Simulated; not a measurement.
Relaxed 16-atom cells of (B,Al)N in the wurtzite type, of low symmetry and near-random order, with the end members in the same type and cell. The wurtzite type need not be the stable form of BN, so that mixing against the stable forms can cost more. Left out are ordered and sheared cells and those that changed their type; one cell stands for each fraction.

The numbers are results of PBE (plane waves to 420 eV, PAW), not measurements. No spin–orbit coupling; PBE gaps are too small against experiment.

```tsv
cell	fraction of Al	volume (Å³/atom)
BN	0	5.97
AlB7N8	0.1250	6.50
AlBN2	0.5000	withheld
Al7BN8	0.8750	9.99
AlN	1	10.64
```

**Question.** Fit y = y0 + (y1 − y0) x − b x (1 − x), with y0 and y1 the end rows to the rows shown by least squares, with x the second column and y the third, and predict the withheld row.

**Answer.** The fit gives b = 0.55, with a root-mean-square miss of 0.004 on the rows shown. At x = 0.5000 it predicts 8.17; the run gives 8.20, a miss of -0.03.
